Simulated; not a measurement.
Start of a relaxation of (AlN)4/(ZnO)4 wurtzite (10-10) superlattice on AlN +2.0%:

```xyz
32
Lattice="3.1928 0.0000 0.0000 0.0000 5.1185 0.0000 0.0000 0.0000 22.3501" Properties=species:S:1:pos:R:3 pbc="T T T"
Al     0.0000     0.0000     0.0000
N      0.0000     1.9246     0.0000
Al     1.5964     2.5593     0.8910
N      1.5964     4.4838     0.8910
Al     1.5964     0.0000     2.6729
N      1.5964     1.9246     2.6729
Al     0.0000     2.5593     3.5639
N      0.0000     4.4838     3.5639
Al     0.0000     0.0000     5.3458
N      0.0000     1.9246     5.3458
Al     1.5964     2.5593     6.2368
N      1.5964     4.4838     6.2368
Al     1.5964     0.0000     8.0188
N      1.5964     1.9246     8.0188
Al     0.0000     2.5593     8.9098
N      0.0000     4.4838     8.9098
Zn     0.0000     0.0000    10.7723
O      0.0000     1.9246    10.7723
Zn     1.5964     2.5593    11.7438
O      1.5964     4.4838    11.7438
Zn     1.5964     0.0000    13.6868
O      1.5964     1.9246    13.6868
Zn     0.0000     2.5593    14.6584
O      0.0000     4.4838    14.6584
Zn     0.0000     0.0000    16.6014
O      0.0000     1.9246    16.6014
Zn     1.5964     2.5593    17.5730
O      1.5964     4.4838    17.5730
Zn     1.5964     0.0000    19.5160
O      1.5964     1.9246    19.5160
Zn     0.0000     2.5593    20.4876
O      0.0000     4.4838    20.4876
```

These are PBE (plane waves to 420 eV, PAW) values and carry that method's errors. Scalar-relativistic, without spin–orbit coupling. Its k-point mesh 8×5×1, Fermi–Dirac width 0.01 eV.

Held fixed: cell quantities a, b, angles; free forces relaxed under 0.02 eV/Å.

Question: What does it relax into, and how much energy is released?

Answer: The energy falls by 0.730 eV, and the end has space group Pmc2_1, which the start had and the run cannot lower.

```xyz
32
Lattice="3.1928 0.0000 0.0000 0.0000 5.1185 0.0000 0.0000 0.0000 22.3841" Properties=species:S:1:pos:R:3 pbc="T T T"
Al     0.0000    -0.0342     0.0227
N      0.0000     1.8572     0.0863
Al     1.5964     2.4938     0.8981
N      1.5964     4.4291     0.8512
Al     1.5964    -0.0631     2.6732
N      1.5964     1.8737     2.7104
Al     0.0000     2.4923     3.5733
N      0.0000     4.4326     3.5395
Al     0.0000    -0.0669     5.3500
N      0.0000     1.8734     5.3838
Al     1.5964     2.4962     6.2501
N      1.5964     4.4329     6.2129
Al     1.5964    -0.0655     8.0252
N      1.5964     1.8699     8.0721
Al     0.0000     2.5251     8.9006
N      0.0000     4.4165     8.8370
Zn     0.0000    -0.0476    10.6983
O      0.0000     2.0185    10.6681
Zn     1.5964     2.5927    11.7492
O      1.5964     4.5852    11.8085
Zn     1.5964     0.0309    13.6920
O      1.5964     2.0266    13.6379
Zn     0.0000     2.5960    14.6800
O      0.0000     4.5866    14.7316
Zn     0.0000     0.0367    16.6274
O      0.0000     2.0273    16.5757
Zn     1.5964     2.5902    17.6154
O      1.5964     4.5859    17.6694
Zn     1.5964     0.0334    19.5582
O      1.5964     2.0260    19.4989
Zn     0.0000     2.5117    20.6091
O      0.0000     4.5778    20.6392
```
